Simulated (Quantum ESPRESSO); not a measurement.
Short convergence ladders for 2H-MoTe₂ (P3m1 with one atom displaced, 6 atoms in the cell)

```xyz
6
Lattice="3.5306 0.0000 0.0000 -1.7653 3.0576 0.0000 0.0000 0.0000 14.0019" Properties=species:S:1:pos:R:3 pbc="T T T"
Te     0.0000     2.0384    12.3577
Te     1.7653     1.0192     5.3067
Te     1.7653     1.0192     1.6942
Te     0.0000     2.0384     8.6952
Mo     0.0000     2.0384     3.5005
Mo     1.7653     1.0192    10.5014
```

Base method: LDA (PZ), GBRV 1.5 ultrasoft (LDA) pseudopotentials (plane waves; Quantum ESPRESSO).

Base settings: ecutwfc = 40 Ry; ecutrho = 320 Ry; occupations = smearing; smearing = fd; degauss = 0.000734986 Ry; potentials = {Te: te_lda_v1.uspp.F.UPF, Mo: mo_lda_v1.uspp.F.UPF}; K_POINTS = automatic 4 4 1 0 0 0; conv_thr = 1e-10 Ry; mixing_beta = 0.4.

The count of work is k-points × plane waves × bands × iterations; it is no time. Core times come from one kind of shared machine, to one figure; runs under 30 s give none.

**The k-point mesh**

The second cell is the first with its lattice scaled by 0.98.

Only quantities that move along the ladder and can be compared are tabulated.

```csv
K_POINTS,free energy less the last step's (meV/atom),energy of the compressed cell less the first (meV/atom),pressure (GPa),largest difference of a force vector from the last step's (eV/Å),count of work / last,core time / last (rough)
automatic 2 2 1 0 0 0,293.49,12.02,-2.04,0.066,0.019,0.08
automatic 4 4 1 0 0 0,-8.29,-3.43,-3.58,0.047,0.036,0.1
automatic 5 5 1 0 0 0,10.29,-1.13,-3.36,0.045,0.041,0.09
automatic 6 6 2 0 0 0,0.15,-3.39,-3.57,0.004,0.11,0.2
automatic 8 8 2 0 0 0,0.25,-3.31,-3.56,0.002,0.16,0.2
automatic 10 10 3 0 0 0,0.01,-3.38,-3.57,0.000,0.29,0.4
automatic 13 13 3 0 0 0,0.00,-3.38,-3.57,0.000,0.46,0.6
automatic 17 17 4 0 0 0,0.00,-3.38,-3.57,0.000,1.0,1
```

Coarsest K_POINTS that holds the pressure within 0.5 GPa of the last step, with all finer ones: automatic 4 4 1 0 0 0, at 0.036 of the last step's count of work and about 0.1 of the last step's time; the step before is off by 1.5 GPa.

Coarsest K_POINTS that holds the free energy within 2 meV/atom of the last step, with all finer ones: automatic 6 6 2 0 0 0, at 0.11 of the last step's count of work and about 0.2 of the last step's time; the step before is off by 10 meV/atom.

Coarsest K_POINTS that holds the forces within 0.02 eV/Å of the last step, with all finer ones: automatic 6 6 2 0 0 0, at 0.11 of the last step's count of work and about 0.2 of the last step's time; the step before is off by 0.045 eV/Å.

**The width of Fermi-Dirac smearing**

The mesh stays at the base's, so the ladder's end is converged at best in this setting alone.

2H-MoTe₂ is a semiconductor, so narrow widths leave its bands fully filled or empty and need no finer mesh than wide ones, unlike in a metal.

Only quantities that move along the ladder and can be compared are tabulated; pressure and forces are left out.

| degauss | free energy less the last step's (meV/atom) | energy extrapolated to zero width less the last step's (meV/atom) |
|---|---|---|
| 0.073499 Ry | -904.74 | 91.27 |
| 0.036749 Ry | -153.56 | 74.52 |
| 0.0147 Ry | -5.36 | 6.46 |
| 0.0073499 Ry | -0.16 | 0.31 |
| 0.00147 Ry | 0.00 | 0.00 |

Widest degauss that holds the energy extrapolated to zero width within 2 meV/atom of the last step, with all finer ones: 0.0073499 Ry; the step before is off by 6.5 meV/atom.

Widest degauss that holds the free energy within 1 meV/atom of the last step, with all finer ones: 0.0073499 Ry; the step before is off by 5.4 meV/atom.

On the base run: the starting cell has typed, rounded lattice constants, without a prior relaxation at this level. Its lattice was rescaled by up to half a per cent. One atom was moved a little off its site on purpose. Spin polarisation is off. In the base run, with a pressure of about -4 GPa the cell is away from its equilibrium volume at this level.
